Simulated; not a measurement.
Step 2 of the relaxation of Ti on the Al site + N vacancy in wurtzite AlN, charge +2: positions (Å) and forces (eV/Å). The numbers are results of PBE, PAW (plane waves to 420 eV), not measurements. 2×2×2 shifted k-points, no spin polarisation. The relaxation began from the geometry relaxed at the charge before, with small random moves.

```
95
Lattice="9.3908 0.0000 0.0000 0.0000 10.8435 0.0000 0.0000 0.0000 10.0363" Properties=species:S:1:pos:R:3:forces:R:3 pbc="T T T"
Ti     0.0083     1.8503     4.9225   -0.1641   -1.0727    0.6800
Al     0.0312     3.6319     2.4271   -0.3453   -0.0331   -1.0350
Al     1.5717     0.8747     2.4651    0.5189   -0.1557   -0.6903
Al     1.5569     4.5451     5.0128    1.1697    0.3795    0.3749
N      0.0015     1.7768     1.8899    0.0389    0.7021    1.2903
N      1.5815     0.8775     4.3955   -0.7292    0.8987    0.3444
N      1.5834     4.5214     1.9079   -0.1693   -0.3009    0.3240
Al    -0.0005     1.8118    10.0085    0.0001   -0.2387   -0.3464
Al    -0.0309     3.6169     7.5069    0.4544    0.9658    0.8825
Al     1.5722     0.9236     7.5076    0.4291   -0.7913    0.5260
Al     1.5634     4.5197    10.0027    0.3117    0.1842    0.0110
N     -0.0220     1.8191     6.9241    0.2369    0.0901   -1.6821
N     -0.0012     3.6139     9.4419   -0.0286   -0.1891   -0.2771
N      1.5620     0.9049     9.4299   -0.1566    0.2445   -0.1265
N      1.5777     4.5474     6.9568   -0.8584   -0.9082   -0.9696
Al    -0.0075     7.2382     5.0096    0.0404    0.1106    0.0574
Al     0.0039     9.0249     2.4920   -0.0653   -0.0474   -0.1597
Al     1.5639     6.3285     2.4939    0.1666    0.3438   -0.3943
Al     1.5742     9.9070     5.0274   -0.0044   -0.6611   -0.0968
N      0.0023     7.2230     1.9044   -0.0359   -0.0681    0.0971
N     -0.0007     9.0437     4.3999   -0.0001    0.1723    0.1949
N      1.5545     6.3172     4.3852   -0.3205   -0.2866    0.4646
N      1.5645     9.9244     1.8960   -0.0414    0.2446    0.1311
Al    -0.0033     7.2314    10.0287    0.0564    0.1316   -0.0295
Al    -0.0012     9.0420     7.5137   -0.0981   -0.0834    0.1838
Al     1.5627     6.3365     7.5240   -0.0281    0.6090    0.2625
Al     1.5654     9.9384    10.0160   -0.0097   -0.1887   -0.0560
N     -0.0070     7.2353     6.9241    0.0162   -0.1253   -0.2021
N     -0.0049     9.0427     9.4268    0.0820   -0.0449   -0.0283
N      1.5647     6.3305     9.4364   -0.0768   -0.1822   -0.0116
N      1.5584     9.9421     6.9144   -0.0335    0.4755    0.0338
Al     3.1770     1.8258     5.0051    0.2050   -0.2414    0.4848
Al     3.1460     3.6027     2.5102    0.2675    0.2314   -0.4703
Al     4.6985     0.8997     2.4943   -0.0231   -0.2792   -0.1722
Al     4.6931     4.5305     5.0201    0.1984    0.3823    0.2296
N      3.1379     1.8115     1.8982   -0.3565   -0.1564    0.3761
N      3.1623     3.6120     4.4179   -1.2210   -0.0397    0.0465
N      4.6968     0.8892     4.4061    0.1332    0.2159    0.1148
N      4.7003     4.5254     1.9124    0.1033   -0.3429    0.2330
Al     3.1325     1.8145    10.0223    0.0870   -0.1361   -0.1038
Al     3.1330     3.6228     7.5270    0.2824   -0.1078    0.1838
Al     4.6879     0.9040     7.5148    0.1557   -0.1662    0.2154
Al     4.6962     4.5216    10.0407   -0.0544    0.1808   -0.0439
N      3.1251     1.8075     6.9372   -0.1626    0.2957   -0.6373
N      3.1335     3.6119     9.4359   -0.1428    0.1260   -0.0290
N      4.6911     0.9029     9.4283    0.0447    0.1418   -0.0205
N      4.6875     4.5256     6.9270    0.0785   -0.1213   -0.1115
Al     3.1289     7.2134     5.0111    0.1615    0.2325    0.0541
Al     3.1309     9.0279     2.4951    0.1140   -0.0583   -0.0819
Al     4.6963     6.3239     2.5075   -0.0063    0.1200   -0.1458
Al     4.6910     9.9254     5.0067    0.0760   -0.1474    0.0603
N      3.1341     7.2255     1.9095   -0.1341   -0.0866    0.0458
N      3.1257     9.0222     4.4091   -0.0733    0.1013    0.0776
N      4.6941     6.3236     4.4204    0.0197   -0.1378    0.0232
N      4.6929     9.9329     1.9028    0.0236    0.1642    0.1052
Al     3.1303     7.2329    10.0307    0.1074    0.0085   -0.0066
Al     3.1271     9.0382     7.5184    0.1391   -0.0085    0.1013
Al     4.6874     6.3328     7.5232    0.0402    0.1210    0.1206
Al     4.6942     9.9419    10.0268   -0.0145   -0.1385   -0.0619
N      3.1223     7.2340     6.9202   -0.0675   -0.1003   -0.0853
N      3.1264     9.0381     9.4284   -0.0054    0.0317   -0.0063
N      4.6970     6.3275     9.4359   -0.0994   -0.0993   -0.0474
N      4.6939     9.9471     6.9220   -0.0921    0.0385   -0.1515
Al     6.2554     1.8114     5.0285   -1.0018    0.1381   -0.0287
Al     6.2766     3.6114     2.5199   -0.4582    0.0260   -0.7589
Al     7.8134     0.8799     2.4414   -0.4237   -0.1442   -0.2956
Al     7.8274     4.5370     5.0424   -1.2219    0.6354    0.0919
N      6.2545     1.8052     1.8966    0.3177    0.0704    0.3139
N      6.2382     3.5983     4.3977    1.1054    0.1603    0.6436
N      7.7875     0.9045     4.4042    1.3794    0.5851   -0.1207
N      7.8383     4.5204     1.9201    0.2812   -0.3933    0.3043
Al     6.2517     1.8079    10.0263   -0.1080   -0.0397   -0.1389
Al     6.2431     3.6228     7.5387   -0.3542   -0.0578    0.1890
Al     7.8169     0.8844     7.5207   -0.8617   -0.0213    0.3315
Al     7.8281     4.5162    10.0180   -0.2752    0.2934   -0.0236
N      6.2531     1.8325     6.9077    0.3555   -0.2624    0.2533
N      6.2546     3.6138     9.4493    0.1902    0.0112   -0.1138
N      7.8225     0.9026     9.4293    0.1700    0.2208    0.0161
N      7.8006     4.5567     6.9921    0.5330   -0.8432   -1.3166
Al     6.2586     7.2202     5.0177   -0.2159    0.2416    0.0236
Al     6.2564     9.0232     2.4952   -0.1213   -0.0227   -0.0720
Al     7.8303     6.3230     2.5038   -0.1462    0.4296   -0.4682
Al     7.8231     9.9406     4.9985   -0.1703   -1.0444    0.2954
N      6.2577     7.2225     1.9100    0.1589   -0.1130    0.0815
N      6.2630     9.0245     4.4080    0.1106    0.2209    0.1017
N      7.8254     6.3261     4.3924    0.3570   -0.6139    0.5541
N      7.8225     9.9242     1.8978    0.1283    0.2131    0.1717
Al     6.2534     7.2305    10.0331   -0.0166    0.0751    0.0124
Al     6.2508     9.0429     7.5158   -0.0194   -0.0569    0.1505
Al     7.8147     6.3467     7.5371    0.0279    0.6705    0.2797
Al     7.8251     9.9351    10.0192   -0.1085   -0.2157   -0.0661
N      6.2550     7.2388     6.9249    0.0811   -0.1545   -0.0834
N      6.2589     9.0358     9.4307    0.0314    0.0855   -0.0313
N      7.8245     6.3362     9.4478    0.0036   -0.3223   -0.0582
N      7.8211     9.9544     6.9173    0.1313    0.0290   -0.2881
```

The cell's energy here lies 0.69 eV above the relaxed end, reached after 7 steps.
